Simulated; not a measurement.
**Response to strain in Sn**

Take Sn (space group I4_1/amd, No. 141; a = 5.888 Å, c = 3.187 Å; relaxed with 0.1 eV smearing) as the base. Axes: x, y, z lie along a, b, c of the conventional cell.

Strains are applied to the cell and any free atomic positions relax; under biaxial strain the out-of-plane vector relaxes too; under stress the whole cell relaxes.

Calculations: Kohn–Sham DFT with the r2SCAN functional, run with PAW and 500 eV plane waves, without spin-orbit coupling, earlier PAW set.

Notes on the quantities. energy relative to the base: free energy F; pressure: mean of the normal stresses, compression positive.

| variant | energy relative to the base | pressure | volume per atom |
|---|---|---|---|
| base | 0 meV/atom | 0.0 GPa | 27.63 Å³ |
| biaxial strain +0.64 %, plane normal [001], relaxed out of plane | +0.8 meV/atom | -0.4 GPa | [?] |
| isotropic strain −5.74 % | +173 meV/atom | 14.6 GPa | 23.14 Å³ |
| uniaxial strain ε_yy = +4.18 % | +12 meV/atom | -2.0 GPa | 28.78 Å³ |
| uniaxial strain ε_zz = +0.59 % | +0.3 meV/atom | [?] | 27.79 Å³ |
| uniaxial stress, 8 GPa tension along x (the relaxation leaves the base structure and ends in simple hexagonal Sn, P6/mmm) | +86 meV/atom | – | [?] |

Task: Complete the table.

Result: 
- biaxial strain +0.64 %, plane normal [001], relaxed out of plane, volume per atom: 27.86 Å³
- uniaxial strain ε_zz = +0.59 %, pressure: -0.3 GPa
- uniaxial stress, 8 GPa tension along x, volume per atom: 29.90 Å³

A biaxial case was relaxed in a doubled cell and then solved in the primitive one. Stability under load was not tested beyond the relaxation.
